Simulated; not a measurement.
**A computed series for TaN: pressure series**

Take TaN (space group P-6m2, No. 187; a = 2.950 Å, c = 2.898 Å) as the base.

Cell and atoms are relaxed at each pressure.

All numbers come from PBE, PAW, 420 eV (no spin-orbit coupling), earlier PAW set.

```json
[
 {"pressure (GPa)": "-2", "volume per atom (Å³/atom)": "10.986"},
 {"pressure (GPa)": "-1", "volume per atom (Å³/atom)": "10.953"},
 {"pressure (GPa)": "0", "volume per atom (Å³/atom)": "10.920"},
 {"pressure (GPa)": "1.8", "volume per atom (Å³/atom)": "10.863"},
 {"pressure (GPa)": "4.2", "volume per atom (Å³/atom)": "?"},
 {"pressure (GPa)": "18", "volume per atom (Å³/atom)": "10.406"},
 {"pressure (GPa)": "30", "volume per atom (Å³/atom)": "10.124"},
 {"pressure (GPa)": "45", "volume per atom (Å³/atom)": "9.819"},
 {"pressure (GPa)": "60", "volume per atom (Å³/atom)": "9.554"}
]
```

**Question.** Fit the third-order Birch–Murnaghan form P(V) = (3B₀/2)[(V₀/V)^(7/3) − (V₀/V)^(5/3)]·[1 + (3/4)(B₀′ − 4)((V₀/V)^(2/3) − 1)] (squares taken in P) to the rows shown and predict the withheld row.

**Answer.** Least squares on the printed values gives V₀ = 10.920 Å³/atom, B₀ = 337 GPa, B₀′ = 4.3; this predicts 10.788 Å³/atom, and the run gives 10.789 Å³/atom, in agreement.

A case with no gap was solved on a k-mesh chosen for an insulator, which is coarse for it. Load acts through the strain it causes; cell and atoms are relaxed under it. Whether these cells are dynamically stable was not tested. No other phases were tried under pressure. All final runs are without spin polarisation. This is not the structure that TaN has at room temperature and ambient pressure.
